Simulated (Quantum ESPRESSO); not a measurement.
Quantum ESPRESSO is run on Cs3LiF4 (P1, 16 atoms in the cell), and the run fails. The aim is a self-consistent single point with DFT, PBEsol, plane waves, SSSP 1.1.2 efficiency (PBE) pseudopotentials.

This input was run:

```fortran
&CONTROL
  calculation = 'scf',
  prefix = 'scf',
  outdir = './out',
  pseudo_dir = './',
  tprnfor = .true.,
  tstress = .true.,
/
&SYSTEM
  ibrav = 0,
  nat = 16,
  ntyp = 3,
  ecutwfc = 40,
  ecutrho = 320,
  occupations = 'fixed',
  nbnd = 62,
  input_dft = 'scan',
/
&ELECTRONS
  conv_thr = 1.0d-8,
/
ATOMIC_SPECIES
Cs   132.9055  Cs_pbe_v1.uspp.F.UPF
Li     6.9400  li_pbe_v1.4.uspp.F.UPF
F     18.9984  f_pbe_v1.4.uspp.F.UPF
CELL_PARAMETERS {angstrom}
   6.826530000    -3.017075000     0.000000000
   6.826530000     3.017075000     0.000000000
  -2.136739000     0.000000000     8.604533000
ATOMIC_POSITIONS {crystal}
Cs    0.570840000    0.580990000    0.240018000
Cs    0.454879000    0.412376000    0.769167000
Cs    0.133587000    0.130136000    0.903353000
Cs    0.852480000    0.863173000    0.084967000
Cs    0.320007000    0.301338000    0.350299000
Cs    0.678925000    0.687180000    0.645901000
Li    0.923599000    0.912826000    0.552842000
Li    0.088941000    0.066650000    0.449530000
F     0.635704000    0.666575000    0.960361000
F     0.355796000    0.358876000    0.040942000
F     0.205286000    0.798386000    0.507033000
F     0.771503000    0.232949000    0.502359000
F     0.108600000    0.076717000    0.252757000
F     0.908172000    0.898897000    0.764505000
F     0.800618000    0.802816000    0.389655000
F     0.191062000    0.210117000    0.586311000
K_POINTS {automatic}
4 4 2  0 0 0
```

Log, with long lists cut:

```
 %%%%%%%%%%%%%%%%%%%%%%%%%%%%%%%%%%%%%%%%%%%%%%%%%%%%%%%%%%%%%%%%%%%%%%%%%%%%%%
     Error in routine set_dft_from_name (2):
     libxc needed for this functional
 %%%%%%%%%%%%%%%%%%%%%%%%%%%%%%%%%%%%%%%%%%%%%%%%%%%%%%%%%%%%%%%%%%%%%%%%%%%%%%

     stopping ...
```

Task: Read the log: what does the program object to, and what is the fix?

Result: The fault is a functional that needs a library missing from this build. The functional is available through Libxc alone, and this build has none. To fix it, set the intended PBEsol, which is built in. A build with Libxc would get past this message, but with SCAN in place of PBEsol. The program stopped before any SCF iteration.

The sound input it was made from differs as follows (other fixes are possible):
```diff
-  input_dft = 'scan',
+  input_dft = 'pbesol',
```

With that input, the run converged in 12 iterations: free energy E − TS -10818.6252 eV; top of the valence band (on the code's own zero) 2.78 eV; gap on the k-point mesh 5.53 eV; pressure -0.31 GPa; largest force (vector length) 1.368 eV/Å (DFT, PBEsol, plane waves, SSSP 1.1.2 efficiency (PBE) pseudopotentials).

On the sound input: the starting cell comes from a database of computed structures (which also holds hypothetical and non-ambient phases and stackings), without a prior relaxation at this level. Its atoms were displaced at random from the sites of space group no. 12. Forces in this geometry exceed 1 eV/Å.
